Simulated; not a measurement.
**BeF2 (P3₁21, No. 152)**

Calculation: PBEsol-D3(BJ) (PAW).

Run with plane-wave cutoff 520 eV, 12×12×8 k mesh (along the axes of the cell as run), Fermi–Dirac smearing 0.01 eV, scalar-relativistic PAW data made under PBE.

Cell (relaxed at this level):

```yaml
crystal:
  lattice:
    - [2.34086, -4.05449, 0.00000]
    - [2.34086, 4.05449, 0.00000]
    - [0.00000, 0.00000, 5.13976]
  atoms:
    - { symbol: Be, position: [0.46322, 0.00000, 0.33333] }
    - { symbol: Be, position: [0.00000, 0.46322, 0.66667] }
    - { symbol: Be, position: [0.53678, 0.53678, 0.00000] }
    - { symbol: F, position: [0.41158, 0.27862, 0.22307] }
    - { symbol: F, position: [0.72138, 0.13296, 0.55641] }
    - { symbol: F, position: [0.86704, 0.58842, 0.88974] }
    - { symbol: F, position: [0.27862, 0.41158, 0.77693] }
    - { symbol: F, position: [0.13296, 0.72138, 0.44359] }
    - { symbol: F, position: [0.58842, 0.86704, 0.11026] }
```

For BeF2 (P3₁21, No. 152), the bulk modulus is 21.8 GPa. The band gap is 8.51 eV (indirect) and the smallest direct gap on the k points sampled comes out as 8.64 eV.

Note: the bulk modulus comes from volumes at which shape and atoms were relaxed.

Computed values are for the static lattice.
